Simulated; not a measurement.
```
CELL_PARAMETERS angstrom
     13.59622     0.00000     0.00000
     -6.79811    11.77468     0.00000
      0.00000     0.00000    30.85000
ATOMIC_POSITIONS crystal
  Se 0.17953 0.05159 0.28789
  Se 0.25638 0.35868 0.28760
  Se 0.33333 0.66667 0.28737
  Se 0.41019 0.97400 0.28842
  Se 0.48747 0.28224 0.28763
  Se 0.56381 0.58981 0.28842
  Se 0.64132 0.89770 0.28760
  Se 0.71776 0.20524 0.28763
  Se 0.79476 0.51253 0.28763
  Se 0.87206 0.82047 0.28789
  Se 0.94841 0.12794 0.28789
  Se 0.02600 0.43619 0.28842
  Se 0.10230 0.74362 0.28760
  Ga 0.12802 0.17971 0.32618
  Ga 0.20644 0.48755 0.32611
  Ga 0.28111 0.79356 0.32611
  Ga 0.35918 0.10321 0.32615
  Ga 0.43531 0.40939 0.32622
  Ga 0.51245 0.71889 0.32611
  Ga 0.59061 0.02591 0.32622
  Ga 0.66667 0.33333 0.32613
  Ga 0.74403 0.64082 0.32615
  Ga 0.82029 0.94831 0.32618
  Ga 0.89679 0.25597 0.32615
  Ga 0.97409 0.56469 0.32622
  Ga 0.05169 0.87198 0.32618
  Ga 0.12785 0.17983 0.40549
  Ga 0.20704 0.48768 0.40539
  Ga 0.28064 0.79296 0.40539
  Ga 0.35932 0.10346 0.40539
  Ga 0.43504 0.40903 0.40554
  Ga 0.51232 0.71936 0.40539
  Ga 0.59097 0.02600 0.40554
  Ga 0.66667 0.33333 0.40544
  Ga 0.74415 0.64068 0.40539
  Ga 0.82017 0.94802 0.40549
  Ga 0.89654 0.25585 0.40539
  Ga 0.97400 0.56496 0.40554
  Ga 0.05198 0.87215 0.40549
  Se 0.17992 0.05232 0.44365
  Se 0.25612 0.35834 0.44424
  Se 0.33333 0.66667 0.44440
  Se 0.40968 0.97324 0.44265
  Se 0.48790 0.28219 0.44413
  Se 0.56356 0.59032 0.44265
  Se 0.64166 0.89778 0.44424
  Se 0.71781 0.20571 0.44413
  Se 0.79429 0.51210 0.44413
  Se 0.87240 0.82008 0.44365
  Se 0.94768 0.12760 0.44365
  Se 0.02676 0.43644 0.44265
  Se 0.10222 0.74388 0.44424
  Se 0.20571 0.71781 0.55587
  Se 0.28219 0.48790 0.55587
  Se 0.51210 0.79429 0.55587
  Se 0.12760 0.94768 0.55635
  Se 0.35834 0.25612 0.55576
  Se 0.59032 0.56356 0.55735
  Se 0.82008 0.87240 0.55635
  Se 0.43644 0.02676 0.55735
  Se 0.66667 0.33333 0.55560
  Se 0.89778 0.64166 0.55576
  Se 0.74388 0.10222 0.55576
  Se 0.97324 0.40968 0.55735
  Se 0.05232 0.17992 0.55635
  Ga 0.25585 0.89654 0.59461
  Ga 0.33333 0.66667 0.59456
  Ga 0.56496 0.97400 0.59446
  Ga 0.17983 0.12785 0.59451
  Ga 0.40903 0.43504 0.59446
  Ga 0.64068 0.74415 0.59461
  Ga 0.87215 0.05198 0.59451
  Ga 0.48768 0.20704 0.59461
  Ga 0.71936 0.51232 0.59461
  Ga 0.94802 0.82017 0.59451
  Ga 0.79296 0.28064 0.59461
  Ga 0.02600 0.59097 0.59446
  Ga 0.10346 0.35932 0.59461
  Ga 0.25597 0.89679 0.67385
  Ga 0.33333 0.66667 0.67387
  Ga 0.56469 0.97409 0.67378
  Ga 0.17971 0.12802 0.67382
  Ga 0.40939 0.43531 0.67378
  Ga 0.64082 0.74403 0.67385
  Ga 0.87198 0.05169 0.67382
  Ga 0.48755 0.20644 0.67389
  Ga 0.71889 0.51245 0.67389
  Ga 0.94831 0.82029 0.67382
  Ga 0.79356 0.28111 0.67389
  Ga 0.02591 0.59061 0.67378
  Ga 0.10321 0.35918 0.67385
  Se 0.20524 0.71776 0.71237
  Se 0.28224 0.48747 0.71237
  Se 0.51253 0.79476 0.71237
  Se 0.12794 0.94841 0.71211
  Se 0.35868 0.25638 0.71240
  Se 0.58981 0.56381 0.71158
  Se 0.82047 0.87206 0.71211
  Se 0.43619 0.02600 0.71158
  Se 0.66667 0.33333 0.71263
  Se 0.89770 0.64132 0.71240
  Se 0.74362 0.10230 0.71240
  Se 0.97400 0.41019 0.71158
  Se 0.05159 0.17953 0.71211
```

All values below come from PBE+D3(BJ) (plane waves to 420 eV, PAW). No spin–orbit coupling; PBE gaps are too small against experiment. Its k-point mesh 3×3×1, Fermi–Dirac width 0.01 eV. A dipole correction is on.

Name the layers and their stacking, and give its binding and gap.

2 layers of GaSe, twisted by 32.2°.
| Quantity | Result |
|---|---|
| step of the vacuum level across the stack (top less bottom) | 0.00 eV |
| interaction energy of the frozen layers | -15.6 meV/Å² |
| interaction energy without the D3 term at this geometry | +2.8 meV/Å² |
| PBE gap over the mesh and listed points off it | 1.59 eV |
| valence and conduction edges under the vacuum level of the lower face | 5.52 and 3.94 eV |
